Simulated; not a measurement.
**FeS2 under a change: pressure 15 GPa**

The reference is FeS$_{2}$ (space group Pa-3, No. 205; a = 5.404 Å; non-magnetic).

Modification: cell and atoms relaxed at a pressure of 15 GPa.

Calculations: r2SCAN, no spin-orbit coupling, earlier PAW set. Settings: 5×5×5 k-points, 0.05 eV Fermi–Dirac smearing.

The volume per atom drops by 1.006 Å³, from 13.15 Å³ to 12.15 Å³ and the lattice parameter a decreases by 0.141 Å, from 5.404 Å to 5.263 Å. The shortest interatomic distance shrinks by 0.035 Å to 2.117 Å and the enthalpy H = E + PV relative to the base's energy amounts to +1.18 eV/atom. The band gap decreases by 0.151 eV, from 0.93 eV to 0.77 eV (an upper bound: an edge found on the path is not a true extremum; the base alone).

Load acts through the strain it causes; cell and atoms are relaxed under it. Stability against distortions was not tested. Competing high-pressure phases were not computed. Starting moments died away, wholly or in part, for the base; another magnetic solution may exist. All final runs are without spin polarisation.
